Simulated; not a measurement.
The reference is CsH in the CsCl type structure (space group Pm-3m, No. 221; a = 3.8547 Å; a model cell, its experimental status unchecked).

(Cell as relaxed with PBE.)

Levels (PAW): PBE (420 eV, scalar-relativistic without spin-orbit coupling); r2SCAN (500 eV, no spin-orbit coupling).

Each level relaxes its own structure.

```json
[
 {"base": "volume per atom", "PBE": "28.64 Å³", "r2SCAN": "27.73 Å³"},
 {"base": "lattice parameter a", "PBE": "3.855 Å", "r2SCAN": "3.813 Å"},
 {"base": "band gap", "PBE": "2.61 eV", "r2SCAN": "3.18 eV"}
]
```

The change: a fraction x = 0.75 of the Cs sites is given to Li, ordered in a cell of 8 atoms (starting symmetry Pmmm) and fully relaxed.

| quantity | PBE | r2SCAN |
|---|---|---|
| mixing energy (against an end that may be hypothetical) | +173 meV/atom | +180 meV/atom |
| band gap | 0.76 eV | 1.19 eV |
| gap character (in this cell's own zone, which can be folded) | indirect, U → Z | indirect, U → Y |

PBE's mixing energy lies 7 meV/atom below r2SCAN's; PBE's band gap lies 0.43 eV below r2SCAN's; they disagree on the gap character. Neither level is exact; r2SCAN is the comparison here, not a measurement.

Each cell is one ordered arrangement of few atoms, which overstates ordering effects compared with a random alloy. No phonon test of stability was made. Under x(Li) = 0.75, 8 atoms, Pmmm and x(Li) = 0.75, 8 atoms, Pmmm the cell changed shape so far that it is another structure. Labels are those of the standard path for the cell's own space group.
